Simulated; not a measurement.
A computed series for NbN: pressure series

Start from NbN in the rock salt structure (space group Fm-3m, No. 225).

```cif
data_NNb
_chemical_formula_sum 'N1 Nb1'
_space_group_name_H-M_alt 'P 1'
_space_group_IT_number 1
_cell_length_a 3.11946
_cell_length_b 3.11946
_cell_length_c 3.11946
_cell_angle_alpha 60.000
_cell_angle_beta 60.000
_cell_angle_gamma 60.000
loop_
_space_group_symop_operation_xyz
  'x, y, z'
loop_
_atom_site_label
_atom_site_type_symbol
_atom_site_fract_x
_atom_site_fract_y
_atom_site_fract_z
_atom_site_occupancy
N1 N 0.00000 0.00000 0.00000 1
Nb1 Nb 0.50000 0.50000 0.50000 1
```

Cell and atoms are relaxed at each pressure.

Level of theory: Kohn–Sham DFT with the r2SCAN functional, run with PAW and 500 eV plane waves, no SOC, earlier PAW set.

```
P (GPa)  V (Å³/atom)
-------  -----------
-2.00         10.800
-1.00         10.766
1.79          10.673
4.19          10.598
9.00          10.453
18.00         10.209
30.00          9.923
45.00          9.616
59.99          9.350
```

Fit a third-order Birch–Murnaghan equation of state.

Least squares on P(V) = (3B₀/2)[(V₀/V)^(7/3) − (V₀/V)^(5/3)]·[1 + (3/4)(B₀′ − 4)((V₀/V)^(2/3) − 1)] gives V₀ = 10.73 Å³/atom, B₀ = 323 GPa and B₀′ = 4.3.

Measured bulk modulus of NbN: 292 GPa (temperature not stated; as listed in arXiv:1102.4063); the computed value is for a static lattice, so the two differ by thermal effects too.

Load acts through the strain it causes; cell and atoms are relaxed under it. Whether these cells are dynamically stable was not tested. No other phases were tried under pressure. All final runs are without spin polarisation.
